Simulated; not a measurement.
Start from MgTe in the wurtzite structure (space group P6_3mc, No. 186; a = 4.5609 Å, c = 7.4128 Å).

Level of theory: PBEsol (PAW, no spin-orbit coupling), earlier PAW set.

One change was made to it. Results:

```json
[
 {"quantity": "gap character", "base": "direct at Γ", "after": "indirect, Γ → M"},
 {"quantity": "band gap", "base": "2.39 eV", "after": "0.14 eV"},
 {"quantity": "valence-band top at Γ (three highest levels, from the VBM)", "base": "0.00, -0.02, -0.02 eV", "after": "0.00, -1.91, -1.91 eV"},
 {"quantity": "density", "base": "3.78 g/cm³", "after": "6.83 g/cm³"}
]
```

Which change produced these results?
(A) pressure 9 GPa
(B) pressure 60 GPa
(C) pressure 18 GPa

B, pressure 60 GPa. For comparison, the band gap in the other runs: pressure 9 GPa gives 2.93 eV; pressure 18 GPa gives 0.72 eV.

From pressure 60 GPa on, the axis ratios lie over 15 % from the base's, so the cell there is far from its starting form. With Te present, leaving out spin-orbit coupling can change the band edges. Load acts through the strain it causes; cell and atoms are relaxed under it. No phonon test of stability was made. Tetrahedral semiconductors of this kind turn to denser phases somewhere between about 1 and 50 GPa; those were not computed, so compressed cells here can lie past the real transition. Along this pressure series the structure jumps between pressure 9 GPa and pressure 18 GPa; cells beyond that are another form of it. A zero or small gap of MgTe under pressure 60 GPa can be the functional's error rather than a property of the material. k-point labels follow each cell's own Brillouin zone.
